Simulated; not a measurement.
```yaml
crystal:
  lattice:
    - [0.00000, -4.52945, -4.52945]
    - [0.00000, -4.50848, 4.50848]
    - [-8.98031, 0.00000, 0.00000]
  atoms:
    - { symbol: Cd, position: [0.99737, 0.50000, 0.74185] }
    - { symbol: Cd, position: [0.50042, 0.00000, 0.25783] }
    - { symbol: Cd, position: [0.50042, 0.50000, 0.99217] }
    - { symbol: Cd, position: [0.99737, 0.00000, 0.50815] }
    - { symbol: In, position: [0.74722, 0.50000, 0.38205] }
    - { symbol: Ga, position: [0.25137, 0.00000, 0.86525] }
    - { symbol: In, position: [0.01540, 0.25000, 0.12500] }
    - { symbol: Ga, position: [0.48624, 0.75000, 0.62500] }
    - { symbol: In, position: [0.01540, 0.75000, 0.12500] }
    - { symbol: Ga, position: [0.48624, 0.25000, 0.62500] }
    - { symbol: Ga, position: [0.25137, 0.50000, 0.38475] }
    - { symbol: In, position: [0.74722, 0.00000, 0.86795] }
    - { symbol: O, position: [0.78028, 0.50000, 0.13623] }
    - { symbol: O, position: [0.28183, 0.00000, 0.64213] }
    - { symbol: O, position: [0.28183, 0.50000, 0.60787] }
    - { symbol: O, position: [0.78028, 0.00000, 0.11377] }
    - { symbol: O, position: [0.48334, 0.22108, 0.84857] }
    - { symbol: O, position: [0.01629, 0.71531, 0.37034] }
    - { symbol: O, position: [0.01629, 0.21531, 0.87966] }
    - { symbol: O, position: [0.48334, 0.72108, 0.40143] }
    - { symbol: O, position: [0.24472, 0.50000, 0.15685] }
    - { symbol: O, position: [0.69591, 0.00000, 0.62575] }
    - { symbol: O, position: [0.69591, 0.50000, 0.62425] }
    - { symbol: O, position: [0.24472, 0.00000, 0.09315] }
    - { symbol: O, position: [0.48334, 0.77892, 0.84857] }
    - { symbol: O, position: [0.01629, 0.28469, 0.37034] }
    - { symbol: O, position: [0.01629, 0.78469, 0.87966] }
    - { symbol: O, position: [0.48334, 0.27892, 0.40143] }
```

Levels used, each named beside its values: PBE (plane waves to 420 eV, PAW); PBE with spin-orbit coupling (plane waves to 420 eV, PAW). Geometries and values that name no level are of the first. Values not marked SOC have no spin–orbit coupling; PBE gaps are too small against experiment. Its k-point mesh 4×4×3, Fermi–Dirac width 0.01 eV.

Task: Give the composition and order of this alloy cell, and its volume, bond lengths and gap.

Result: A 28-atom cell of Cd(In,Ga)2O4 started in the spinel structure, site fractions In 0.500, Ga 0.500, short-range order 0.00 in the first shell of the mixed sites (0 is random, a negative value favours unlike neighbours), space group Pma2 at the end, an ordered arrangement that its symmetry holds.
```
Item                                                                                       Value
--------------------------------------------------  --------------------------------------------
volume per atom                                                                         13.10 Å³
In–O bonds                                          2.203 Å on average, from 2.186 to 2.218 (24)
Ga–O bonds                                          2.049 Å on average, from 2.013 to 2.084 (24)
Cd–O bonds                                          2.200 Å on average, from 2.184 to 2.211 (16)
PBE gap over the mesh and listed points off it                                           1.11 eV
PBE+SOC gap over the mesh and listed points off it                                       1.11 eV
```
